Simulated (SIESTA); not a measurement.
## A self-consistent single point of BeCo (Pm-3m, 2 atoms in the cell) with SIESTA

Computed with SIESTA 5.4.2 with GGA PBEsol, numerical atomic orbitals DZP, PseudoDojo PBEsol standard norm-conserving potentials (rewritten from UPF to PSML).

Input as run:

```
# files in the folder: Be.psml Co.psml (PseudoDojo PBEsol standard)
SystemName  BeCo
SystemLabel beco

NumberOfAtoms                2
NumberOfSpecies              2
%block ChemicalSpeciesLabel
  1 4 Be
  2 27 Co
%endblock ChemicalSpeciesLabel
LatticeConstant              2.571750 Ang
%block LatticeVectors
     1.000000000    0.000000000    0.000000000
     0.000000000    1.000000000    0.000000000
     0.000000000    0.000000000    1.000000000
%endblock LatticeVectors
AtomicCoordinatesFormat      Bohr
%block AtomicCoordinatesAndAtomicSpecies
     0.000000000    0.000000000    0.000000000  1
     2.429951581    2.429951581    2.429951581  2
%endblock AtomicCoordinatesAndAtomicSpecies

XC.functional                GGA
XC.authors                   PBEsol
PAO.BasisSize                DZP
PAO.EnergyShift              0.01 Ry
PAO.Polarization.NonPerturbative true
MeshCutoff                   350 Ry
%block kgrid.MonkhorstPack
    9   0   0  0.0
    0   9   0  0.0
    0   0   9  0.0
%endblock kgrid.MonkhorstPack
OccupationFunction           FD
ElectronicTemperature        100.0 meV
Spin                         polarized
%block DM.InitSpin
  1 +0.00
  2 +3.00
%endblock DM.InitSpin

MaxSCFIterations             150
SCF.Mixer.Method             Broyden
SCF.Mixer.Weight             0.1
SCF.Mixer.History            6
SCF.DM.Tolerance             1.0E-05
Diag.ParallelOverK           true
WriteForces                  true
Charge.Mulliken              end
```

The program printed (abridged):

```
reinit: Reading from file input.fdf

reinit: System Name: BeCo
reinit: System Label: beco

NOTE on units for spin output:
{S} is the spin magnetic moment, in units of the Bohr magneton,
assuming a g-factor for the electron spin of exactly 2.
The spin magnetic moment is then numerically equal to the charge inbalance,
in units of electrons, between the spin-up and -down channels.

coor:   Atomic-coordinates input format  =     Cartesian coordinates
coor:                                            (in Bohr units)

siesta: Atomic coordinates (Bohr) and species
siesta:      0.00000   0.00000   0.00000  1        1
siesta:      2.42995   2.42995   2.42995  2        2

siesta: System type = bulk

initatomlists: Number of atoms, orbitals, and projectors:      2    25    26

siesta: ******************** Simulation parameters ****************************
redata: Spin configuration                          = collinear
redata: Time-Reversal Symmetry                      = T
redata: Number of Atomic Species                    =        2
redata: Mesh Cutoff                                 =   350.0000 Ry
redata: Net charge of the system                    =     0.0000 |e|
redata: Min. number of SCF Iter                     =        0
redata: Max. number of SCF Iter                     =      150
redata: SCF convergence failure will abort job
redata: SCF mix quantity                            = Hamiltonian
redata: Mix DM or H after convergence               =   F
redata: Recompute H after scf cycle                 =   F
redata: Mix DM in first SCF step                    =   T
redata: No kicks to SCF
redata: DM Mixing Weight for Kicks                  =     0.5000
redata: Require Harris convergence for SCF          =   F
redata: Harris energy tolerance for SCF             =     0.000100 eV
redata: Require DM convergence for SCF              =   T
redata: DM tolerance for SCF                        =     0.000010
   [... lines left out ...]
diag: Absolute tolerance                            =  0.100E-15
diag: Orthogonalization factor                      =  0.100E-05
diag: Memory factor                                 =  1.0000

superc: Internal auxiliary supercell:     7 x     7 x     7  =     343
superc: Number of atoms, orbitals, and projectors:    686   8575   8918

                        Single-point calculation

superc: Internal auxiliary supercell:     7 x     7 x     7  =     343
superc: Number of atoms, orbitals, and projectors:    686   8575   8918

outcell: Unit cell vectors (Ang):
        2.571750    0.000000    0.000000
        0.000000    2.571750    0.000000
        0.000000    0.000000    2.571750

outcell: Cell vector modules (Ang)   :    2.571750    2.571750    2.571750
outcell: Cell angles (23,13,12) (deg):     90.0000     90.0000     90.0000
outcell: Cell volume (Ang**3)        :     17.0093
new_DM -- step:     1
Initializing Density Matrix...

Attempting to read DM from file... Failed...
initDM: WARNING: atom 1 has a closed-shell and cannot be polarized
DM filled with atomic data (user-defined):

InitMesh: MESH = 30 x 30 x 30 = 27000
InitMesh: Mesh cutoff (required, used) =   350.000   376.086 Ry

stepf: Fermi-Dirac step function
        iscf     Eharris(eV)        E_KS(eV)     FreeEng(eV)     dDmax    Ef(eV) dHmax(eV)
   scf:    1    -4432.016045    -4511.601986    -4511.664070  3.775181 -5.087493 31.383296
     spin moment: {S} , |S| = {        0.0        0.0    1.70488 }     1.70488
   scf:    2    -4540.249768    -4527.753732    -4527.814299  1.565954 -6.878152 17.479215
     spin moment: {S} , |S| = {        0.0        0.0    1.70752 }     1.70752
   scf:    3    -4536.417242    -4534.857054    -4534.934478  1.243901 -9.258415  0.816184
     spin moment: {S} , |S| = {        0.0        0.0    1.36995 }     1.36995
   scf:    4    -4534.821189    -4534.838986    -4534.914539  0.011189 -9.252503  0.872244
     spin moment: {S} , |S| = {        0.0        0.0    1.40649 }     1.40649
   scf:    5    -4535.546613    -4535.138963    -4535.204175  0.157097 -9.492310  0.654303
     spin moment: {S} , |S| = {        0.0        0.0    0.74444 }     0.74444
   scf:    6    -4535.145217    -4535.147737    -4535.212233  0.043835 -9.606482  0.547563
   [... lines left out ...]
   scf:   21    -4535.194226    -4535.194232    -4535.259253  0.000023 -9.817715  0.000809
     spin moment: {S} , |S| = {        0.0        0.0    0.35955 }     0.35955
   scf:   22    -4535.194223    -4535.194228    -4535.259253  0.000017 -9.817727  0.000735
     spin moment: {S} , |S| = {        0.0        0.0    0.35952 }     0.35952
   scf:   23    -4535.194220    -4535.194224    -4535.259253  0.000014 -9.817734  0.000661
     spin moment: {S} , |S| = {        0.0        0.0    0.35949 }     0.35949
   scf:   24    -4535.194217    -4535.194220    -4535.259253  0.000012 -9.817741  0.000593
     spin moment: {S} , |S| = {        0.0        0.0    0.35946 }     0.35946
   scf:   25    -4535.194214    -4535.194217    -4535.259253  0.000011 -9.817746  0.000540
     spin moment: {S} , |S| = {        0.0        0.0    0.35944 }     0.35944
   scf:   26    -4535.194212    -4535.194214    -4535.259253  0.000009 -9.817751  0.000501
     spin moment: {S} , |S| = {        0.0        0.0    0.35941 }     0.35941
SCF Convergence by DM+H criterion
max |DM_out - DM_in|         :     0.0000094152
max |H_out - H_in|      (eV) :     0.0005009757
SCF cycle converged after 26 iterations

Using DM_out to compute the final energy and forces

siesta: E_KS(eV) =            -4535.1942

siesta: E_KS - E_eggbox =     -4535.1942

siesta: Atomic forces (eV/Ang):
     1   -0.000000   -0.000000   -0.000000
     2   -0.000000   -0.000000   -0.000000
   Tot   -0.000000   -0.000000   -0.000000
   Max    0.000000
   Res    0.000000    sqrt( Sum f_i^2 / 3N )
   Max    0.000000    constrained

Stress tensor Voigt[x,y,z,yz,xz,xy] (kbar):      106.69      106.69      106.69        0.00        0.00        0.00
(Free)E + p*V (eV/cell)    -4536.3919
Target enthalpy (eV/cell)    -4535.2593

siesta: Program's energy decomposition (eV):
siesta: Ebs     =      -964.591226
siesta: Eions   =      5400.203837
siesta: Ena     =       367.050541
siesta: Ekin    =      2084.871179
siesta: Enl     =      -794.617233
siesta: Eso     =         0.000000
siesta: Edftu   =         0.000000
siesta: DEna    =        29.252090
siesta: DUscf   =         1.659866
siesta: DUext   =         0.000000
siesta: Ex      =      -779.961659
siesta: Ec      =       -43.245161
siesta: Exc     =      -823.206821
siesta: Eharris =     -4535.194212
siesta: Etot    =     -4535.194214
siesta: FreeEng =     -4535.259253

siesta: Stress tensor (static) (eV/Ang**3):
siesta:     0.066590    0.000000    0.000000
siesta:     0.000000    0.066590    0.000000
siesta:     0.000000    0.000000    0.066590

siesta: Cell volume =         17.009292 Ang**3

siesta: Pressure (static):
siesta:                Solid            Molecule  Units
siesta:          -0.00072526         -0.00072526  Ry/Bohr**3
siesta:          -0.06658994         -0.06658993  eV/Ang**3
siesta:        -106.68885250       -106.68883766  kBar

mulliken: Atomic and Orbital Populations:

mulliken: Spin UP

Species: Be
Atom  Qatom  Qorb
               1s      2s      2s      2py     2pz     2px
   1  2.158   1.013   0.117   0.072   0.318   0.318   0.318

Species: Co
Atom  Qatom  Qorb
               3s      4s      4s      3py     3pz     3px     4py     4pz
               4px     3dxy    3dyz    3dz2    3dxz    3dx2-y2 3dxy    3dyz
               3dz2    3dxz    3dx2-y2
   2  8.522   0.944  -0.014   0.055   1.008   1.008   1.008   0.181   0.181
              0.181   0.931   0.931   0.788   0.931   0.788  -0.077  -0.077

             -0.084  -0.077  -0.084

mulliken: Qtot =       10.680

mulliken: Spin DOWN

Species: Be
Atom  Qatom  Qorb
               1s      2s      2s      2py     2pz     2px
   1  2.187   1.013   0.111   0.082   0.327   0.327   0.327

Species: Co
Atom  Qatom  Qorb
               3s      4s      4s      3py     3pz     3px     4py     4pz
               4px     3dxy    3dyz    3dz2    3dxz    3dx2-y2 3dxy    3dyz
               3dz2    3dxz    3dx2-y2
   2  8.133   0.943  -0.011   0.052   1.008   1.008   1.008   0.180   0.180
              0.180   0.829   0.829   0.766   0.829   0.766  -0.082  -0.082

             -0.091  -0.082  -0.091

mulliken: Qtot =       10.320

Mulliken Atomic Populations:
Atom #   charge [q] valence [e]      Sz [e]  Species
     1    -0.344988    4.344988   -0.029863  Be
     2     0.344988   16.655012    0.389276  Co
 Total    -0.000000                0.359412
```

The run converged in 26 iterations.

The starting cell comes from a database of computed structures (which also holds hypothetical and non-ambient phases and stackings), without a prior relaxation at this level. The moments shrank to a small part of their start, a low-spin state that need not be the lowest. Values carry the incompleteness of an atom-centred basis. With a pressure of about -11 GPa the cell is away from its equilibrium volume at this level.

Cost on one core of a shared machine: roughly 80 s.
